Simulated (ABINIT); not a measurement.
ABINIT is run on NiGe2 (Cmcm, 6 atoms in the cell), and the run fails. The aim is a self-consistent single point with DFT, PBE, plane waves, PAW (JTH v2.0 PBE PAW).

Cell that was meant: a = 7.4225 Å, b = 7.4225 Å, c = 3.5878 Å, α = 90.00°, β = 90.00°, γ = 151.56°.

Part of the input:

```
ntypat 2
znucl 32 28
typat 1 1 1 1 2 2
xcart
         0.9390000000    0.0610000000    0.2500000000
         0.0610000000    0.9390000000    0.7500000000
         0.2500000000    0.7500000000    0.2500000000
```

Output (repeated stretches shortened):

```
   For your convenience, you might cut+paste the shifted new atomic positions (for image 1 only):
   xred
            1.3540817713E-01    1.3089866498E-01    4.6459452691E-02
           -2.4297066022E-02    3.5768001687E-02    1.2020721398E-01
            1.0081397482E-02    5.6246014628E-02    4.6459452691E-02
   [... lines left out ...]
   If you are planning cDFT, GW or BSE calculations, such tnons value is very problematic.
   Otherwise, you might set chksymtnons=0.   But do not be surprised if ABINIT does not converge for cDFT, or crashes for GW or BSE.
   Better solution : you might shift your atomic positions to better align the FFT grid and the symmetry axes.
   ABINIT has detected such a possible shift. See the suggestion given in the COMMENT above (or in output or log file).

--- !ERROR
src_file: m_chkinp.F90
src_line: 4218
mpi_rank: 0
message: |
    Checking consistency of input data against itself gave 1 inconsistency.
    The details of the problem can be found above (or in output or log file).
    In parallel, the details might not even be printed there. Then, try running in sequential to see the details.
...

 abinit_abort: decision taken to exit. Check above messages for more info
Abort(13) on node 0 (rank 0 in comm 0): application called MPI_Abort(MPI_COMM_WORLD, 13) - process 0

 chkinp: ERROR -
   Chksymtnons=1 or 3 . Found potentially symmetry-breaking value of tnons,
   which is neither a rational fraction in 1/8th nor in 1/12th (1/9th and 1/10th are tolerated also) :
   for the symmetry number    2
   So, your atomic positions are not aligned with the FFT grid.
   Please, read the description of the input variable chksymtnons.
   If you are planning cDFT, GW or BSE calculations, such tnons value is very problematic.
   Otherwise, you might set chksymtnons=0.   But do not be surprised if ABINIT does not converge for cDFT, or crashes for GW or BSE.
   Better solution : you might shift your atomic positions to better align the FFT grid and the symmetry axes.

--- !ERROR
src_file: m_chkinp.F90
src_line: 4218
mpi_rank: 0
message: |
    Checking consistency of input data against itself gave 1 inconsistency.
    The details of the problem can be found above (or in output or log file).
    In parallel, the details might not even be printed there. Then, try running in sequential to see the details.
...
```

Read the log: what does the program object to, and what is the fix?

The program objects to a symmetry translation that doesn't fit the FFT grid. That is only a symptom. The fault is this: reduced positions under xcart, which are read as Cartesian lengths in bohr and crowd the atoms together. Shifting the atoms or setting chksymtnons=0, as the log suggests, would keep this wrong structure. To fix it, make label and numbers agree, by changing either. The program stopped before any SCF iteration.

An input that runs soundly differs in these lines (not the only fix; some lines may just follow from the change or write a value another way):
```diff
-xcart
+xred
```

With that input, the run converged in 25 iterations: free energy E − TS -19700.39 eV; Fermi level (on the code's own zero) 10.20 eV; pressure -0.40 GPa; largest force (vector length) 1.448 eV/Å; size of the cell's spin moment 0.00 μB (DFT, PBE, plane waves, PAW (JTH v2.0 PBE PAW)).

On the sound input: the starting cell was generated: these elements placed on a structure prototype, without a prior relaxation; it need not be a known phase or ordering of this composition. The starting moments vanished: the run ended non-magnetic, which need not be the lowest state. Forces in this geometry exceed 1 eV/Å. Without a gap this mesh is coarse (it stands for a supercell whose shortest vector is 11 Å).
